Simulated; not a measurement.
Results of PBEsol (plane waves, PAW) for CsCl-type CoAl.

Settings: plane-wave cutoff 520 eV, 22×22×22 k mesh, Fermi–Dirac smearing 0.042 eV (set by the program), no spin polarisation, scalar-relativistic PAW data made under PBE.

Computed at the level's own relaxed cell.

Hill averages of the elastic tensor: K = 193.6 GPa, G = 124.6 GPa. Volume 11.246 Å³/atom, mean atomic mass 42.957 u.

### Question
Work out the density, the sound velocities of a polycrystal and the elastic Debye temperature, and Pugh's ratio at this level.

### Answer
ρ = 1.66054 × 42.957/11.246 = 6.343 g/cm³. v_l = √[(K + 4G/3)/ρ] = 7.531 km/s and v_t = √(G/ρ) = 4.432 km/s. The mean follows from 3/v_m³ = 1/v_l³ + 2/v_t³: v_m = 4.912 km/s. Θ_D = (ħ/k_B) v_m (6π²/V)^(1/3) = 76.38 K Å s/km × 4.912 × 1.7397 Å⁻¹ = 653 K, counting all atoms of the cell. K/G = 1.55, to be set beside Pugh's rough bound of 1.75 between brittle and ductile metals.

The program is a quantum-chemistry and plane-wave code.
